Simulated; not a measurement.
Take MgO in the rock salt structure (space group Fm-3m, No. 225; a = 4.2537 Å) as the base. Axes: x, y, z lie along the cube axes.

All numbers come from PBE, PAW, 420 eV (scalar-relativistic without spin-orbit coupling).

Strains are applied to the cell and any free atomic positions relax.

One change was made to it. Results:

| quantity | base | after |
|---|---|---|
| valence-band top at Γ (three highest levels, from the VBM) | 0.00, 0.00, 0.00 eV | 0.00, -0.02, -0.04 eV |
| band gap | 4.46 eV | 4.44 eV |

Q: Which of these changes matches the shifts?
(A) tensor shear ε_xy = +1.71 %
(B) tensor shear ε_xy = +0.29 %
(C) tensor shear ε_xy = +1.14 %
(D) tensor shear ε_xy = +1.43 %
(E) tensor shear ε_xy = +0.86 %

A: B, tensor shear ε_xy = +0.29 %. For comparison, the band gap in the other runs: tensor shear ε_xy = +0.86 % gives 4.39 eV; tensor shear ε_xy = +1.43 % gives 4.35 eV; tensor shear ε_xy = +1.71 % gives 4.32 eV; tensor shear ε_xy = +1.14 % gives 4.37 eV.

Whether these cells are dynamically stable was not tested.
